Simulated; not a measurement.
Starting structure for F on the 1x1 (110) surface of 3C silicon carbide (cut with top plane C + Si), one in a 2x2 cell, started at the site 'bridge C-Si (span 3.9 Å)'.

```xyz
49
Lattice="6.1943 0.0000 0.0000 0.0000 8.7600 0.0000 0.0000 0.0000 27.0000" Properties=species:S:1:pos:R:3 pbc="T T T"
C      0.0000     3.2273     9.6400
C      0.0000     7.6073     9.6400
C      3.0971     3.2273     9.6400
C      3.0971     7.6073     9.6400
Si     1.5486     2.3762     9.8826
Si     1.5486     6.7562     9.8826
Si     4.6457     2.3762     9.8826
Si     4.6457     6.7562     9.8826
C      1.5486     1.0384    11.1621
C      1.5486     5.4184    11.1621
C      4.6457     1.0384    11.1621
C      4.6457     5.4184    11.1621
Si     0.0000    -0.0299    11.1216
Si     0.0000     4.3501    11.1216
Si     3.0971    -0.0299    11.1216
Si     3.0971     4.3501    11.1216
C      0.0000     3.2647    12.7216
C      0.0000     7.6447    12.7216
C      3.0971     3.2647    12.7216
C      3.0971     7.6447    12.7216
Si     1.5486     2.1693    12.7410
Si     1.5486     6.5493    12.7410
Si     4.6457     2.1693    12.7410
Si     4.6457     6.5493    12.7410
C      1.5486     1.0745    14.2783
C      1.5486     5.4545    14.2783
C      4.6457     1.0745    14.2783
C      4.6457     5.4545    14.2783
Si     0.0000    -0.0209    14.2591
Si     0.0000     4.3591    14.2591
Si     3.0971    -0.0209    14.2591
Si     3.0971     4.3591    14.2591
C      0.0000     3.2281    15.8378
C      0.0000     7.6081    15.8378
C      3.0971     3.2281    15.8378
C      3.0971     7.6081    15.8378
Si     1.5486     2.1597    15.8784
Si     1.5486     6.5397    15.8784
Si     4.6457     2.1597    15.8784
Si     4.6457     6.5397    15.8784
C      1.5486     1.0368    17.3600
C      1.5486     5.4168    17.3600
C      4.6457     1.0368    17.3600
C      4.6457     5.4168    17.3600
Si     0.0000     0.1858    17.1174
Si     0.0000     4.5658    17.1174
Si     3.0971     0.1858    17.1174
Si     3.0971     4.5658    17.1174
F      0.7743     2.8013    18.1400
```

Level of theory: PBE (plane waves to 420 eV, PAW).

Model: 49-atom slab, 7.7 Å thick at the start under the adsorbate (thin: gaps and levels are the slab's own), 3x3x1 mesh, Fermi-Dirac 0.01 eV, dipole correction, 24 atoms held, the rest relaxed; no symmetry held; spin-polarised, no spin-orbit, no U, no dispersion correction. Held atoms (counted from 1): 1, 2, 3, 4, 5, 6, 7, 8, 9, 10, 11, 12, 13, 14, 15, 16, 17, 18, 19, 20, 21, 22, 23, 24.

Which atoms move most when this structure relaxes, how far, and what energy is gained?

the energy falls by 2.74 eV. At the end it is bonded to Si. In PBE it is, or lies within 0.03 eV of, the lowest of the starts that converged. Moves over a fifth of the largest (Å, atoms counted from 1):

```csv
atom,Δx,Δy,Δz
F49,-0.77,0.75,0.64
Si46,-0.04,-0.16,0.30
```

Path of the relaxation:

```json
[
 {"step": "1", "E − E_final (eV)": "2.736"},
 {"step": "3", "E − E_final (eV)": "1.138"},
 {"step": "4", "E − E_final (eV)": "0.727"},
 {"step": "6", "E − E_final (eV)": "0.240"},
 {"step": "7", "E − E_final (eV)": "0.089"},
 {"step": "9", "E − E_final (eV)": "0.010"},
 {"step": "10", "E − E_final (eV)": "0.002"},
 {"step": "12", "E − E_final (eV)": "0.000"}
]
```
